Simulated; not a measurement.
Consider MoSi$_{2}$ (space group I4/mmm, No. 139).

MoSi2 is taken in the tetragonal space group I4/mmm (No. 139), Pearson symbol tI6. Lattice parameters: a = b = 3.202 Å, c = 7.819 Å, α = β = γ = 90.00°. Mo on 2a is coordinated by 10 Si at 2.605–2.622 Å and 4 Mo at 3.202 Å. Si on 4e sees 5 Si at 2.576–2.628 Å and 5 Mo at 2.605–2.622 Å. (Neighbours: up to the widest gap in distance over summed covalent radii, below 1.35, at either atom; cation-cation and far metal-metal contacts left out.)
(The calculation used a cell of 3 atoms; values per cell refer to that cell.)

Computed with r2SCAN (plane waves to 500 eV, PAW, no spin-orbit coupling), earlier PAW set.

Now apply this change: an isotropic linear strain of +5.23 %; the atoms relax in the strained cell.

Problem. How does this affect the energy relative to the base and largest internal atomic displacement?

Solution. The energy increases by 187 meV/atom; the largest internal atomic displacement is 0.030 Å.

The mesh was chosen for an insulator and is coarse for the gapless case. Stability against distortions was not tested. The final runs are not spin-polarised.

The program is an electronic-structure code.
